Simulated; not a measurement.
**ZnF2: response to strain**

Take ZnF2 in the rutile structure (space group P4_2/mnm, No. 136; a = 4.801 Å, c = 3.175 Å) as the base. Axes: x, y, z lie along a, b, c of the conventional cell.

Strains are applied to the cell with its other two axes held at their unstrained lengths, and any free atomic positions relax.

Method: plane-wave PAW DFT at the PBE level (unnamed code 420 eV), no spin-orbit coupling.

Computed cases, in order: uniaxial strain ε_xx = −3.00 %; uniaxial strain ε_xx = −2.40 %; uniaxial strain ε_xx = −1.80 %; uniaxial strain ε_xx = −1.20 %; uniaxial strain ε_xx = −0.60 %; the unstrained base.

Q: Between which two neighbouring cases does the gap turn between direct and indirect?

A: Between uniaxial strain ε_xx = −0.60 % (3.52 eV, direct at Γ) and the unstrained base (3.52 eV, indirect, R → Γ). The whole series: uniaxial strain ε_xx = −3.00 %: 3.52 eV, direct at Γ; uniaxial strain ε_xx = −2.40 %: 3.52 eV, direct at Γ; uniaxial strain ε_xx = −1.80 %: 3.52 eV, direct at Γ; uniaxial strain ε_xx = −1.20 %: 3.52 eV, direct at Γ; uniaxial strain ε_xx = −0.60 %: 3.52 eV, direct at Γ; the unstrained base: 3.52 eV, indirect, R → Γ.

The turn is a near tie: in the unstrained base the highest valence level at Γ lies only about 0.006 eV below that at R, so the label there could change with the functional or numerical settings.

Whether these cells are dynamically stable was not tested. k-point labels follow each cell's own Brillouin zone.
